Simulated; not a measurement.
Bare Pt wire along [110], 7 atoms a period

Calculation: PBE (plane waves to 420 eV, PAW). Mesh 1×1×22. No spin polarisation, so a magnetic state wasn't tested. One-dimensional cell, images about 11 Å apart. An idealised model, cut from the bulk lattice. Only distortions within the start's symmetry and period were free. Values not marked SOC lack spin–orbit coupling. Buckling under compression is shut out by symmetry and the short period.

| Property | Result |
|---|---|
| period along the axis (7 atoms) | 2.629 Å |
| largest distance between nuclei across the axis | 5.46 Å |
| energy over the bulk Pt | +1059 meV/atom |
| PBE gap | none (under 0.01 eV) |
| crossings of the Fermi level between Γ and the zone edge (49 points) | 11, each for both spins (ideal conductance 11 × 2e²/h) |
| axial stiffness dF/dε | 176 nN |

```xyz
7
Lattice="17.0000 0.0000 0.0000 0.0000 15.0000 0.0000 0.0000 0.0000 2.6286" Properties=species:S:1:pos:R:3 pbc="T T T"
Pt     5.7698     7.5000     0.0000
Pt     7.1335     5.4991     1.3143
Pt     7.1335     9.5009     1.3143
Pt     8.5000     7.5000     0.0000
Pt     9.8665     5.4991     1.3143
Pt     9.8665     9.5009     1.3143
Pt    11.2302     7.5000     2.6286
```
